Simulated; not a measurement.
Start from BaTiO₃ (space group P4mm, No. 99).

```
CELL_PARAMETERS angstrom
      3.98510     0.00000     0.00000
      0.00000     3.98510     0.00000
      0.00000     0.00000     4.20426
ATOMIC_POSITIONS crystal
  Ti 0.50000 0.50000 0.45787
  Ba 0.00000 0.00000 0.94066
  O  0.50000 0.50000 0.88874
  O  0.50000 0.00000 0.40937
  O  0.00000 0.50000 0.40937
```

Cartesian axes are those of the cell as printed.

Level of theory: PBE, scalar-relativistic without spin-orbit coupling, earlier PAW set.

Now apply this change: the cell is stretched by 0.43 % along x with no lateral relaxation, atoms relaxed at fixed cell.

**Question.** Predict the stress tensor and what it implies for the stiffness.

**Answer.** Stress of the strained cell less that of the base (GPa, compression positive):
```
  -1.09    0.00    0.00
   0.00   -0.46    0.00
   0.00    0.00   -0.34
```

Then −Δσ_ii/ε with ε = 0.0043 gives relaxed-ion elastic constants: C11 ≈ 254 GPa, C12 ≈ 106 GPa and C13 ≈ 78 GPa.

No phonon test of stability was made. The final runs are not spin-polarised.
